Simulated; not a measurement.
Amorphous Si$_{24}$O$_{46}$F$_{4}$

The cell was made by melting and quenching with the CHGNet potential and then relaxed with DFT. O and F atoms were pushed apart under 1.9 Å during the dynamics, to hinder bonds among them. It is the lowest in DFT energy of 2 quenches. It is a model cell: composition and starting density were chosen by hand, and all elements were melted together. No dispersion term was used.

Methods: PBE, scalar-relativistic without spin-orbit coupling; HSE06, scalar-relativistic without spin-orbit coupling. Geometry, pressure, stress and energy are those of the PBE run. Its sampling: a 2×2×2 Γ-centred mesh; Fermi-Dirac width 0.02 eV; no spin polarisation. Other functionals are single points at the zone centre (r2SCAN at 500 eV; exact exchange cut at the cell's faces), free to take moments where seeds were set. At PBE the levels at the filled edge of the gap are localised (band-tail or defect states).

| Quantity | Value |
|---|---|
| Number of atoms in the cell | 74 |
| Density (held, not predicted) | 2.19 g/cm³ |
| Volume per atom | 15.23 Å³ |
| Pressure on a 2×2×2 Γ-centred mesh | -1.98 GPa |
| Largest force and stress component on that mesh (the relaxation ran on the zone centre alone) | 0.02 eV/Å and 3.5 GPa |
| Energy relative to alpha cristobalite + SiF4 (I-43m) (lowest mix at this level among the phases computed, not always the ambient ones) | 0.099 eV/atom |
| Level gap on a 2×2×2 Γ-centred mesh (PBE) | 5.08 eV |
| Level gap at the zone centre (PBE) | 5.09 eV |
| Level gap at the zone centre (HSE06) | 6.93 eV |

Neighbours within Si-Si 2.60 Å, Si-O 1.90 Å, Si-F 2.02 Å, O-O 1.58 Å, O-F 1.48 Å, F-F 1.37 Å count as bonded. Two cations that share two anions don't count as bonded, nor two that share one unless they lie closer than Si-Si 2.38 Å.

```
Property                                                         Result
---------------------------------  ------------------------------------
Mean coordination of Si by anions                      4.00 (24 with 4)
Mean coordination of O                                 2.00 (46 with 2)
Mean coordination of F                                  1.00 (4 with 1)
Mean Si-O bond                     1.642 Å (spread 0.017 Å, 92 counted)
Mean Si-F bond                      1.589 Å (spread 0.003 Å, 4 counted)
```

Its density started from a set value of 2.19 g/cm³. The simulated quench (nominally 88 K/ps over its main leg) is rapid and tends to freeze in more defects than a deposited or slowly cooled glass has. One small periodic cell is one sample of the glass; other quenches scatter about these values. The volume was held where the preparation left it, at a PBE pressure of -2.0 GPa (tension). Stress components on the final sampling reach 3.5 GPa.
